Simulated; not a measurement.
System: MoSe2 (P-6m2, No. 187, 3 atoms in the cell; start mp-1023934; a measured phase of this formula has another space group). Method: r²SCAN0 (PAW).

Settings: plane-wave cutoff 520 eV, 9×9×2 k mesh (along the axes of the cell as run), Fermi–Dirac smearing 0.01 eV, no spin polarisation, scalar-relativistic PAW data made under PBE.

Cell (relaxed with PBEsol):

```cif
data_MoSe2
_chemical_formula_sum 'Mo1 Se2'
_space_group_name_H-M_alt 'P-6m2'
_space_group_IT_number 187
_space_group_name_Hall 'P -6 2'
_cell_length_a 3.26739
_cell_length_b 3.26739
_cell_length_c 17.59449
_cell_angle_alpha 90.000
_cell_angle_beta 90.000
_cell_angle_gamma 120.000
loop_
_atom_site_label
_atom_site_type_symbol
_atom_site_symmetry_multiplicity
_atom_site_Wyckoff_symbol
_atom_site_fract_x
_atom_site_fract_y
_atom_site_fract_z
_atom_site_occupancy
Mo1 Mo 1 a 0.00000 0.00000 0.00000 1
Se1 Se 2 h 0.33333 0.66667 0.09452 1
```

**Question.** Estimate the band gap and Γ–Γ gap that the calculation returns.

**Answer.** 
* **band gap**: 2.76 eV (on the SCF k mesh)
* **Γ–Γ gap**: 4.92 eV

Note: cell and atoms aren't relaxed at this level (largest force component 0.32 eV/Å, pressure -0.3 GPa); the cell has widely spaced layers and the level no dispersion term, so their spacing and the moduli can rest on weak binding.

Spin–orbit coupling is not included.

Static lattice: no zero-point or thermal effects.

Cost on a shared machine: about 5 core-minutes (a rough figure).

A start named mp-… is a Materials Project structure, which need not be a measured phase.
